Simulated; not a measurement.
The starting structures come from a database of crystals and need not be the phases stable at ambient conditions.

By LDA and PBEsol, the system below comes out a metal.

```yaml
crystal:
  lattice:
    - [2.69497, 0.00000, 0.00000]
    - [0.00000, 2.69497, 0.00000]
    - [1.34749, -1.34749, 4.45257]
  atoms:
    - { symbol: Fe, position: [0.66037, 0.33963, 0.67926] }
    - { symbol: Fe, position: [0.33963, 0.66037, 0.32074] }
    - { symbol: Si, position: [0.00000, 0.00000, 0.00000] }
```

Space group of this cell: I4/mmm. The cell is taken as given; by PBEsol its mean pressure is -8.6 GPa.

Signs of the converged moments (0: under 0.4 μB), in the order of the atoms: + + 0.

G/A is the ballistic conductance per cross-sectional area of the perfect crystal, without scattering. The current runs along the normal of the first two printed vectors, the (001) plane. All runs by the program, plane waves and PAW, without spin-orbit coupling; the base is PBEsol.

```
run                                                      mean pressure (GPa)  G/A, both spins (10¹⁵ S/m²)
-------------------------------------------------------  -------------------  ---------------------------
base                                                                    -8.6                         0.64
all lengths scaled by 0.98                                               6.3                         0.69
all lengths scaled by 1.02                                             -19.2                         0.69
lda in place of pbesol                                                 -15.5                            …
lengths across the current scaled by 0.98, ions clamped                  1.0                            …
lengths across the current scaled by 1.02, ions clamped                -15.8                         0.72
lengths along the current scaled by 0.97, ions clamped                  -1.5                         0.70
lengths along the current scaled by 1.03, ions clamped                 -14.3                            …
```

**Question.** Some entries are withheld; supply them.

**Answer.** 
- lda in place of pbesol, G/A, both spins (10¹⁵ S/m²): 0.66
- lengths across the current scaled by 0.98, ions clamped, G/A, both spins (10¹⁵ S/m²): 0.65
- lengths along the current scaled by 1.03, ions clamped, G/A, both spins (10¹⁵ S/m²): 0.65
